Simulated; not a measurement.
Formation enthalpy of CdS (model structure, started from the litharge type, P4/nmm, No. 129, 4 atoms in the cell) at several levels of theory

No measured value is used here.

| level (code) | value (eV/atom) |
|---|---|
| PBE | -0.241 |
| PBEsol | -0.187 |
| PBE-D3(BJ) | -0.199 |

Each level is taken at its own relaxed cell. The program's density-functional and Hartree–Fock values are scalar-relativistic unless marked +SOC, with PAW data made under PBE.

A model structure was made by putting elements into a prototype or built by hand; it is no filed structure, need not be a known phase, and can be a saddle point held by its symmetry.

The program is a first-principles code.
